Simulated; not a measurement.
## SiO2, response to strain

Base system: SiO₂ in the rutile structure (space group P4_2/mnm, No. 136; a = 4.155 Å, c = 2.661 Å). Axes: x, y, z lie along a, b, c of the conventional cell.

Strains are applied to the cell and any free atomic positions relax; under biaxial strain the out-of-plane vector relaxes too.

Method: LDA (PAW; 420 eV plane waves; spin-orbit coupling left out).

Notes on the quantities. pressure: mean of the normal stresses, compression positive.

| change | width of the top valence band | pressure | electron mass |
|---|---|---|---|
| base | 2.76 eV | -0.01 GPa | 0.40 mₑ along c, 0.52 mₑ across (at Γ) |
| biaxial strain −3.00 %, plane normal [001], relaxed out of plane | 2.83 eV | 13.57 GPa | 0.27 mₑ out of plane, 0.82 mₑ in plane (at Γ) |
| biaxial strain −2.40 %, plane normal [001], relaxed out of plane | 2.83 eV | 10.52 GPa | 0.27 mₑ out of plane, 0.84 mₑ in plane (at Γ) |
| biaxial strain −1.80 %, plane normal [001], relaxed out of plane | 2.82 eV | 7.64 GPa | 0.39 mₑ out of plane, 0.55 mₑ in plane (at Γ) |
| biaxial strain −1.20 %, plane normal [001], relaxed out of plane | 2.80 eV | 4.92 GPa | 0.39 mₑ out of plane, 0.54 mₑ in plane (at Γ) |
| biaxial strain −0.60 %, plane normal [001], relaxed out of plane | 2.78 eV | 2.37 GPa | 0.40 mₑ out of plane, 0.53 mₑ in plane (at Γ) |

The levels and masses belong to the bands next to the band gap. Masses are band curvatures over ±0.01 Å⁻¹ around the edge. Whether these cells are dynamically stable was not tested.
